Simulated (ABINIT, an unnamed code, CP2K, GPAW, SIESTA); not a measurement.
# Code comparison for ZnTe (F-43m, 2 atoms in the cell)

Band-structure calculation.

```
CELL_PARAMETERS angstrom
      0.00000     3.03575     3.03575
      3.03575     0.00000     3.03575
      3.03575     3.03575     0.00000
ATOMIC_POSITIONS crystal
  Zn 0.50000 0.50000 0.50000
  Te 0.25000 0.25000 0.25000
```

Shared settings, as the unnamed code writes them: kpoints.mp_grid.grid = 6 6 6; scf.occupations.method = fixed. Potentials and cutoffs stand in the table.

```csv
code,model,gap along the path (eV),smallest direct gap (eV),cutoff
ABINIT,"PBE, PAW (JTH v2.0 PBE PAW)",1.35,1.35,30 Ha
CP2K,"PBE, GPW, DZVP-MOLOPT-SR-GTH basis, GTH-PBE potentials (GTH_POTENTIALS)",1.43,1.43,grid 600 Ry
GPAW,"PBE, GPAW PAW datasets PBE (gpaw-data 1.0.1)",1.33,1.33,800 eV
SIESTA,"GGA PBE, numerical atomic orbitals TZP, PseudoDojo PBE standard norm-conserving potentials (rewritten from UPF to PSML)",1.59,1.59,grid 350 Ry
unnamed code,"PBE, PAW files",1.32,1.32,default
```

On the unnamed code's run: spin-orbit coupling is off.

The spread over the programs that give each value: gap along the path within 0.27 eV; smallest direct gap within 0.27 eV.

CP2K and SIESTA use small atom-centred bases, whose incompleteness enters pressures, forces and empty levels differently from a plane-wave cutoff.

In the gap along the path, SIESTA stands apart from the plane-wave programs.

The starting cell comes from a database of computed structures (which also holds hypothetical and non-ambient phases and stackings), without a prior relaxation at this level. Its lattice was rescaled by a random factor within 2.5 % of one.

Left out of this page: Quantum ESPRESSO, Elk and FLEUR (not drawn, or without a comparable value).

Keys are those of the unnamed code.
